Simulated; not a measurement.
Consider SrO in the rock salt structure (space group Fm-3m, No. 225; a = 5.1950 Å). Axes: x, y, z lie along the cube axes.

The values are results of an electronic-structure code, PBE, PAW, cutoff 420 eV, no SOC, not measurements.

Base values:

| Item | Result |
|---|---|
| Band gap | 3.33 eV |

Perturbation: a free-standing slab of 7 layers (14 atoms, 2 a layer) is cut normal to the z axis, with 15 Å of vacuum and the in-plane cell held at bulk.

Q: What happens to the change of the spacing d23 from its bulk value of 2.598 Å, gap character and band gap?

A: The change of the spacing d23 from its bulk value of 2.598 Å amounts to +0.8 %; the gap character is direct at Γ; the band gap drops by 0.83 eV to 2.50 eV.

Stability against distortions was not tested. Labels are those of the standard path for the cell's own space group.
